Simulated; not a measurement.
A structure of La 9R (hch) (a stacking that need not occur in nature) off equilibrium:

```yaml
crystal:
  lattice:
    - [3.74059, 0.00000, 0.00000]
    - [-1.87030, 3.23945, 0.00000]
    - [0.00000, 0.00000, 27.48765]
  atoms:
    - { symbol: La, position: [0.00000, 0.00000, 0.00000] }
    - { symbol: La, position: [0.66667, 0.33333, 0.11111] }
    - { symbol: La, position: [0.33333, 0.66667, 0.22222] }
    - { symbol: La, position: [0.66667, 0.33333, 0.33333] }
    - { symbol: La, position: [0.33333, 0.66667, 0.44444] }
    - { symbol: La, position: [0.00000, 0.00000, 0.55556] }
    - { symbol: La, position: [0.33333, 0.66667, 0.66667] }
    - { symbol: La, position: [0.00000, 0.00000, 0.77778] }
    - { symbol: La, position: [0.66667, 0.33333, 0.88889] }
```

The numbers are results of PBE (plane waves to 420 eV, PAW), not measurements. Scalar-relativistic, without spin–orbit coupling. Its k-point mesh 27×27×5, Fermi–Dirac width 0.1 eV.

What forces act on the atoms (eV/Å, in the order given), and what is the pressure?


```json
[
 {"atom": "La1", "Fx": "0.000", "Fy": "0.000", "Fz": "0.073"},
 {"atom": "La2", "Fx": "0.000", "Fy": "0.000", "Fz": "0.000"},
 {"atom": "La3", "Fx": "0.000", "Fy": "0.000", "Fz": "-0.073"},
 {"atom": "La4", "Fx": "0.000", "Fy": "0.000", "Fz": "0.073"},
 {"atom": "La5", "Fx": "0.000", "Fy": "0.000", "Fz": "0.000"},
 {"atom": "La6", "Fx": "0.000", "Fy": "0.000", "Fz": "-0.073"},
 {"atom": "La7", "Fx": "0.000", "Fy": "0.000", "Fz": "0.073"},
 {"atom": "La8", "Fx": "0.000", "Fy": "0.000", "Fz": "0.000"},
 {"atom": "La9", "Fx": "0.000", "Fy": "0.000", "Fz": "-0.073"}
]
```

Pressure: 0.31 GPa.
